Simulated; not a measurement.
Base system: InP in the zinc blende structure (space group F-43m, No. 216).

```xyz
2
Lattice="0.0000 2.9797 2.9797 2.9797 0.0000 2.9797 2.9797 2.9797 0.0000" Properties=species:S:1:pos:R:3 pbc="T T T"
P      1.4898     1.4898     1.4898
In     0.0000     0.0000     0.0000
```

Cartesian axes are those of the cell as printed.

Method: PBE/PAW, no spin-orbit coupling.

For the base:

| Property | Result |
|---|---|
| Valley order | Γ 0.44 eV; L along ⟨111⟩ 1.38 eV; X along ⟨100⟩ 1.85 eV |
| Electron mass | 0.037 mₑ (at Γ) |
| Pressure | 0.0 kbar |

It is then changed as follows: the cell is compressed by 1.09 % along x with no lateral relaxation; the atoms relax in the strained cell.

Task: How does this affect the valley order, electron mass, energy relative to the base and pressure?

Result: The valley order (the lowest conduction-band minima on the path, energy above the VBM, named in the base's zone) goes from Γ 0.44 eV; L along ⟨111⟩ 1.38 eV; X along ⟨100⟩ 1.85 eV to Γ 0.47 eV; L along [1-1-1] 1.37 eV; X along [100] 1.76 eV; X along [001] 1.82 eV; the electron mass becomes 0.039 mₑ along x, 0.042 mₑ across (at Γ) (base: 0.037 mₑ (at Γ)); the energy increases by 0.9 meV/atom; the pressure (mean of the normal stresses, compression positive) goes from zero to 6.7 kbar.

The levels and masses belong to the bands next to the band gap. Masses are band curvatures over ±0.01 Å⁻¹ around the edge. Stability against distortions was not tested.
